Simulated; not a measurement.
# Competing hops of interstitial Na in anatase TiO2, charge state +1

Consider interstitial Na in anatase TiO2, charge state +1. These are PBE, PAW (plane waves to 420 eV) values and carry that method's errors.

Settings: 108 host sites, the relaxed PBE lattice, the Γ point alone, smearing 0.01 eV, spin-restricted, no image-charge correction. Static, classical nuclei. The charge state is imposed; whether it is stable for some Fermi level was not computed. Sites that were not tried may lie lower.

Barriers: single points on a 2×2×2 k-point mesh shifted by half a step at the bands' geometries.

```
Route                           Start site over the lowest site run (eV)  Hop (Å)  Forward barrier (eV)  Backward barrier (eV)                Neighbours at the start                  Neighbours at the saddle                        Saddle order  Forward, on the band's own sampling (eV)
------------------------------  ----------------------------------------  -------  --------------------  ---------------------  -------------------------------------  ----------------------------------------  ----------------------------------  ----------------------------------------
Na moves alone to another site                                      0.00     1.23                  0.12                   0.12  2 O at 2.09, 2 O at 2.15, O at 2.24 Å                             4 O at 2.08 Å  not checked, on a symmetry element                                      0.13
Na moves alone to another site                                      0.00     2.25                  0.47                   0.47  2 O at 2.09, 2 O at 2.15, O at 2.24 Å  2 O at 2.06, 4 O at 2.25; 4 Ti at 2.64 Å  not checked, on a symmetry element                                      0.46
```

Paths come from CI-NEB runs. Of the routes that converged and passed our checks, the lowest saddle point lies 0.12 eV above the lowest of the sites run (Na moves alone to another site); other sites, such as split forms, and other routes may lie lower. This 1.23 Å hop only takes Na back and forth between two paired sites along c, so it gives no long-range diffusion by itself. Of the hops run here, the one that leaves the pair has a barrier of 0.47 eV. A band can be held on a symmetry element, so unchecked saddle points there may be too high.

The whole set of runs took very roughly 1.5 core-hours.
